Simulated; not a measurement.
Consider InSb in the rock salt structure (space group Fm-3m, No. 225; a = 6.0880 Å). Axes: x, y, z lie along the cube axes.

Method: plane-wave PAW DFT at the r2SCAN level (unnamed code 500 eV), no spin-orbit coupling.

One change was made to it. Results:

The pressure goes from zero to 2.9 GPa; the volume per atom falls by 1.19 Å³, from 28.21 Å³ to 27.02 Å³; the energy goes up by 22 meV/atom; the band gap remains zero; the space group goes from Fm-3m (No. 225) to I4/mmm (No. 139).

**Question.** Which of these changes matches the shifts?
A. biaxial strain +4.18 %, plane normal [001]
B. strain tensor (xx, yy, zz, yz, xz, xy) = (−1.43, +2.42, +0.64, −1.01, −1.46, +0.83) %
C. tensor shear ε_xy = +2.01 %
D. uniaxial strain ε_zz = −4.21 %

**Answer.** D, uniaxial strain ε_zz = −4.21 %. For comparison, the energy relative to the base in the other runs: strain tensor (xx, yy, zz, yz, xz, xy) = (−1.43, +2.42, +0.64, −1.01, −1.46, +0.83) % gives +8.1 meV/atom; biaxial strain +4.18 %, plane normal [001] gives +34 meV/atom; tensor shear ε_xy = +2.01 % gives +1.1 meV/atom.

Relaxations can't break the symmetry they start with, and stability was not tested. The cell may lie outside the range where this phase exists. This is not the ambient-pressure structure of InSb.
